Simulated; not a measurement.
# (LaScO3)2/(NaTaO3)3 cubic perovskite (001) superlattice on NaTaO3 (LaScO3 and NaTaO3 held in this type, which need not be the stable form; untilted, as the cell's symmetry holds it, where a distortion can lie lower; ending in P4mm with a mean c/a of 1.06, so no longer cubic)

A (001) superlattice of 2 unit cells of LaScO3 and 3 of NaTaO3 (both in the cubic perovskite type), in-plane lattice that of NaTaO3; the cell holds La2O15Sc2Na3Ta3 (LaScO3 and NaTaO3 held in this type, which need not be the stable form; untilted, as the cell's symmetry holds it, where a distortion can lie lower; ending in P4mm with a mean c/a of 1.06, so no longer cubic).

Computed with PBE (plane waves to 420 eV, PAW). Spin–orbit coupling is left out; the runs are not spin-polarised. Its k-point mesh 9×9×2, Fermi–Dirac width 0.05 eV.

period: 21.01 Å
in-plane lattice vector: 3.977 Å
strain of bulk LaScO3 held on this lattice, in plane and along the normal: -2.30 %, then +1.16 %

```yaml
crystal:
  lattice:
    - [3.97704, 0.00000, 0.00000]
    - [0.00000, 3.97704, 0.00000]
    - [0.00000, 0.00000, 21.00845]
  atoms:
    - { symbol: La, position: [0.00000, 0.00000, 0.01095] }
    - { symbol: O, position: [0.50000, 0.50000, 0.98537] }
    - { symbol: Sc, position: [0.50000, 0.50000, 0.10456] }
    - { symbol: O, position: [0.50000, 0.00000, 0.07933] }
    - { symbol: O, position: [0.00000, 0.50000, 0.07933] }
    - { symbol: La, position: [0.00000, 0.00000, 0.23071] }
    - { symbol: O, position: [0.50000, 0.50000, 0.19907] }
    - { symbol: Sc, position: [0.50000, 0.50000, 0.32265] }
    - { symbol: O, position: [0.50000, 0.00000, 0.29790] }
    - { symbol: O, position: [0.00000, 0.50000, 0.29790] }
    - { symbol: Na, position: [0.00000, 0.00000, 0.43143] }
    - { symbol: O, position: [0.50000, 0.50000, 0.41871] }
    - { symbol: Ta, position: [0.50000, 0.50000, 0.51235] }
    - { symbol: O, position: [0.50000, 0.00000, 0.51330] }
    - { symbol: O, position: [0.00000, 0.50000, 0.51330] }
    - { symbol: Na, position: [0.00000, 0.00000, 0.60992] }
    - { symbol: O, position: [0.50000, 0.50000, 0.60797] }
    - { symbol: Ta, position: [0.50000, 0.50000, 0.70242] }
    - { symbol: O, position: [0.50000, 0.00000, 0.70262] }
    - { symbol: O, position: [0.00000, 0.50000, 0.70262] }
    - { symbol: Na, position: [0.00000, 0.00000, 0.79453] }
    - { symbol: O, position: [0.50000, 0.50000, 0.79719] }
    - { symbol: Ta, position: [0.50000, 0.50000, 0.89299] }
    - { symbol: O, position: [0.50000, 0.00000, 0.89368] }
    - { symbol: O, position: [0.00000, 0.50000, 0.89368] }
```
